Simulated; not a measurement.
**TlCl under a change: biaxial strain −1.00 %, plane normal [001], relaxed out of plane**

Base system: TlCl in the CsCl type structure (space group Pm-3m, No. 221; a = 3.9001 Å). Axes: x, y, z lie along the cube axes.

It is then changed as follows: biaxial strain −1.00 %, plane normal [001], relaxed out of plane (Cartesian); in-plane vectors clamped, the third vector and the atoms free.

The values are results of DFT with PBE, PAW potentials and a 420 eV plane-wave cutoff, spin-orbit coupling left out, not measurements. Settings: 9×9×9 k-points, 0.05 eV Fermi–Dirac smearing.

```csv
quantity,base,changed,shift
volume per atom,29.66 Å³,29.27 Å³,-0.39 Å³
shortest interatomic distance,3.378 Å,3.363 Å,-0.015 Å
energy relative to the base (free energy F),0 meV/atom,+0.8 meV/atom,+0.8 meV/atom
"pressure (mean of the normal stresses, compression positive)",0.00 GPa,0.30 GPa,+0.30 GPa
band gap,2.20 eV,2.11 eV,-0.09 eV
gap character,–,"indirect, Z → X",–
electron mass,"0.18 mₑ along k, 0.31 mₑ across (at X)","0.18 mₑ along k, 0.31 mₑ across (at X)",–
hole mass,"0.31 mₑ along k, 0.64 mₑ across (at X)","0.30 mₑ along k, 0.64 mₑ across (at X)",–
"valley order (the lowest conduction-band minima on the path, energy above the VBM, named in the base's zone)",X along ⟨100⟩ 2.20 eV; R along ⟨111⟩ 2.72 eV,X along [010] 2.11 eV; X along [001] 2.22 eV; R along [111] 2.61 eV,–
out-of-plane strain,–,+0.68 %,–
ratio −ε⊥/ε∥,–,0.68,–
mean in-plane stress (compression positive),–,+0.4 GPa,–
```

Cost of the whole job for the changed cell (relaxation, final SCF and bands): very roughly 25 core-seconds.

With Tl present, leaving out spin-orbit coupling can change the band edges. Effective masses come from finite differences of ±0.01 Å⁻¹. Along k means along the line from Γ to the band edge. Whether these cells are dynamically stable was not tested. Labels are those of the standard path for the cell's own space group.
